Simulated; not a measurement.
The starting structures come from a database of crystals and need not be the phases stable at ambient conditions.

**Exchange in KCrO2 (P6_3/mmc, 8 atoms a cell, 12.0 Å³ an atom, collinear order that the first run's couplings favour within the cell, U_eff Cr 3.7 eV)**

All values below come from PBEsol+U (plane waves, PAW).

Cell vectors (Å): (3.060, 0.000, 0.000); (-1.530, 2.650, 0.000); (0.000, 0.000, 11.863).

Couplings at constrained moments on a 12×12×2 mesh, U_eff Cr 3.70 eV. Fermi-Dirac width 0.05 eV. Tables hold the largest couplings alone.

Convention: E = −Σ J_ij e_i·e_j over ordered pairs i ≠ j of unit vectors, so each pair counts twice and J > 0 favours parallel moments.

Imposed reference state: antiferromagnetic (compensated), moments Cr3 2.53, Cr4 -2.53 μB.

| site | partner | distance (Å) | neighbours | J (meV) |
|---|---|---|---|---|
| Cr3 | Cr3 | 3.06 | 6 | 1.97 |
| Cr4 | Cr4 | 3.06 | 6 | 1.97 |
| Cr3 | Cr3 | 6.12 | 6 | -0.21 |
| Cr4 | Cr4 | 6.12 | 6 | -0.21 |
| Cr3 | Cr4 | 5.93 | 2 | -0.03 |
| Cr4 | Cr3 | 5.93 | 2 | -0.03 |

Question: What follows for the magnetic order?

Answer: The imposed order is stable against small rotations, though it was not shown to be the lowest; its couplings give 32 K (Tyablikov) and 82 K (mean field) for classical moments.
